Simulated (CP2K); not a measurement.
Worked example: self-consistent single point of InCuS2 (I-42d, 8 atoms in the cell) in CP2K.

Computed with PBEsol, GPW, DZVP-MOLOPT-SR-GTH basis, GTH-PBE potentials (GTH_POTENTIALS) (CP2K 2026.2).

```
InCuS2
1.0
    6.92306     0.00000     0.00000
    2.35496     6.51022     0.00000
   -4.63901    -3.25511     3.97651
In Cu S
2 2 4
Direct
  0.50000   0.50000   0.00000
  0.25000   0.75000   0.50000
  0.75000   0.25000   0.50000
  0.00000   0.00000   0.00000
  0.87500   0.90380   0.52880
  0.09620   0.62500   0.97120
  0.37500   0.34620   0.47120
  0.65380   0.12500   0.02880
```

Reference input (self-consistent single point, DFT PBE, GPW, DZVP-MOLOPT-SR-GTH basis, GTH-PBE potentials (GTH_POTENTIALS)): CUTOFF = 600 Ry; REL_CUTOFF = 40 Ry; SMEAR/METHOD = GAUSSIAN; SIGMA = 0.136 eV; KPOINTS/SCHEME = MONKHORST-PACK 4 4 4; GAMMA_CENTERED = T; XC_FUNCTIONAL = PBE; In/BASIS_SET = DZVP-MOLOPT-SR-GTH-q13; In/POTENTIAL = GTH-PBE-q13; Cu/BASIS_SET = DZVP-MOLOPT-SR-GTH-q11; Cu/POTENTIAL = GTH-PBE-q11; S/BASIS_SET = DZVP-MOLOPT-SR-GTH-q6. This run's input differs from it in these lines:

```diff
@@ -43,3 +43,6 @@
     &XC
-      &XC_FUNCTIONAL PBE
+      &XC_FUNCTIONAL
+        &PBE
+          PARAMETRIZATION PBESOL
+        &END PBE
       &END XC_FUNCTIONAL
```

Log, with long lists cut:

```
 SCF WAVEFUNCTION OPTIMIZATION

  Step     Update method      Time    Convergence         Total energy    Change
     1 NoMix/Diag. 0.20E+00      -     0.93108958      -249.4354978085 -2.49E+02
     2 Broy./Diag. 0.20E+00      -     0.27362929      -251.8339945585 -2.40E+00
     3 Broy./Diag. 0.20E+00      -     0.08733507      -249.2725707631  2.56E+00
     4 Broy./Diag. 0.20E+00      -     0.15478691      -249.4354155652 -1.63E-01
     5 Broy./Diag. 0.20E+00      -     0.02492274      -249.4898361141 -5.44E-02
     6 Broy./Diag. 0.20E+00      -     0.01530920      -249.1927821631  2.97E-01
   [... 7 lines left out ...]
    14 Broy./Diag. 0.20E+00      -     0.00000075      -249.3330883897 -1.18E-04
    15 Broy./Diag. 0.20E+00      -     0.00000062      -249.3331010263 -1.26E-05
    16 Broy./Diag. 0.20E+00      -     0.00000019      -249.3331018671 -8.41E-07
    17 Broy./Diag. 0.20E+00      -     0.00000004      -249.3330994558  2.41E-06
  *** SCF run converged in    17 steps ***

  Overlap energy of the core charge distribution:               0.00000000606165
  Self energy of the core charge distribution:               -405.42572230143355
  Core Hamiltonian energy:                                    121.22315267509146
  Hartree energy:                                              73.70059253598568
  Exchange-correlation energy:                                -38.83096254323117
  Smearing free energy correction:                             -0.00015982827035
  Fermi energy:                                                 0.16207053243862

  Total energy:                                              -249.33309945579251
  Total energy (extrapolated to sigma->0):                   -249.33301954165734

   [... lines left out ...]

 STRESS| Analytical stress tensor [bar]
 STRESS|                        x                   y                   z
 STRESS|      x       -4.00831903816E+04  -5.14103907022E+02  -1.25758964814E+01
 STRESS|      y       -5.14103907022E+02  -3.97108810765E+04  -8.83843627104E+00
 STRESS|      z       -1.25758964814E+01  -8.83843627104E+00  -3.93481820393E+04
 STRESS| 1/3 Trace                                            -3.97140844991E+04
```

The run converged in 17 iterations. Against the reference run the pressure goes from -0.99 to -3.97 GPa and the largest force goes from 0.000 to 0.091 eV/Å.

The starting cell comes from a database of computed structures (which also holds hypothetical and non-ambient phases and stackings), without a prior relaxation at this level. Its lattice was rescaled by a random factor within 2.5 % of one. Spin polarisation is off. Values carry the incompleteness of an atom-centred basis. The potentials were made for another functional than the one used. With a pressure of about -4 GPa the cell is away from its equilibrium volume at this level. The run gives no clean gap (levels at the Fermi energy touch, overlap or are partly filled at this smearing), which alone does not show that the compound is a metal.

Cost on one core of a shared machine: roughly 3 min.
